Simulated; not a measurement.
# One structure in several materials: (10-10) film, 3 layers, bare

Level of theory: PBE (plane waves to 420 eV, PAW).

Model cells with vacuum, each cut from its own PBE crystal and relaxed in the symmetry of the start; in-plane lattice held, smallest surface cell. Spin was allowed only where a name says so.

No spin-orbit coupling.

```
material                                   gap (eV)
-----------------------------------------  --------
GaP (wurtzite, the less common polytype)       1.46
AlP (wurtzite, the less common polytype)       1.85
ZnSe (wurtzite, the less common polytype)         …
InAs (wurtzite, the less common polytype)         …
GaAs (wurtzite, the less common polytype)      0.88
InN (wurtzite)                                 0.36
InP (wurtzite, the less common polytype)       0.97
```

Task: Fill in the missing entries.

Result: 
- ZnSe (wurtzite, the less common polytype), gap (eV): 1.65
- InAs (wurtzite, the less common polytype), gap (eV): 0.54
